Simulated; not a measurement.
A (0001) superlattice of 6 layers of ZnSe and 6 of CdS (both in the wurtzite type), in-plane lattice that of ZnSe; the cell holds Zn6Se6Cd6S6 (ZnSe held in this type, which need not be the stable form). The layers are 19.9 Å (ZnSe) and 21.1 Å (CdS) thick, and the averaged potential energy of an electron has a slope of +1.4 MV/cm × e in ZnSe.

Method: PBE (plane waves to 420 eV, PAW). No spin–orbit coupling. Its k-point mesh 9×9×1, Fermi–Dirac width 0.01 eV.

Problem. What slope does periodicity ask of CdS if the potential steps at the two interfaces cancel, and by how much does the electron's potential energy rise across ZnSe?

Solution. The potential must return over a period, so the slope in CdS is −(+1.4) × 19.9 / 21.1 = -1.3 MV/cm × e if the steps at the two interfaces cancel; the supercell shows -0.9, so the steps don't fully cancel or the slopes aren't uniform up to the interfaces. The rise across ZnSe is 0.28 eV.
